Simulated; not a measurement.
Consider a (001) superlattice of 1 double layers of ZnS and 19 of ZnSe (both in the zinc blende type), in-plane lattice that of ZnSe; the cell holds Zn20S1Se19.

All values below come from PBE (plane waves to 420 eV, PAW). No spin–orbit coupling; PBE gaps are too small against experiment. Its k-point mesh 6×6×1, Fermi–Dirac width 0.01 eV.

Predict its period and gap.


* **period**: 56.99 Å
* **in-plane lattice vector**: 4.054 Å
* **strain of bulk ZnS held on this lattice, in plane and along the normal**: +5.32 %, then -6.40 %
* **PBE gap of the superlattice over the mesh and listed points off it**: 1.17 eV
